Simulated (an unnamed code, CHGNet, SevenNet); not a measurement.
# BaSi2 (P-3m1, No. 164; start mp-7655; another space group than a measured phase of this formula): properties by level of theory

| level (code) | lattice parameter a (Å) | lattice parameter c (Å) | formation enthalpy (eV/atom) |
|---|---|---|---|
| CHGNet 0.3.0 (CHGNet) | 4.058 | 5.446 | -0.402 |
| SevenNet-l3i5 (SevenNet) | 4.070 | 5.414 | -0.359 |
| PBE (unnamed code) | 4.071 | ? | ? |
| PBE-D4 (unnamed code) | 4.031 | 5.259 | ? |

Task: Some entries are withheld; supply them.

Result: 
- PBE (unnamed code), lattice parameter c (Å): 5.335
- PBE (unnamed code), formation enthalpy (eV/atom): -0.370
- PBE-D4 (unnamed code), formation enthalpy (eV/atom): -0.387

Caveats: the energies of CHGNet 0.3.0 hold corrections fitted to measured formation enthalpies (CHGNet 0.3.0); the relaxation could not lower the start's symmetry, so the cell can be a saddle point above a distorted one (CHGNet 0.3.0, SevenNet-l3i5, PBE, PBE-D4); a distance in the relaxed structure lies near a switch of the dispersion term, which can move the cell (PBE-D4). The unnamed code's density-functional and Hartree–Fock values are scalar-relativistic unless marked +SOC, with PAW data made under PBE.

Computed values are for the static lattice.

A start named mp-… is a Materials Project structure, which can be a computed phase never made.
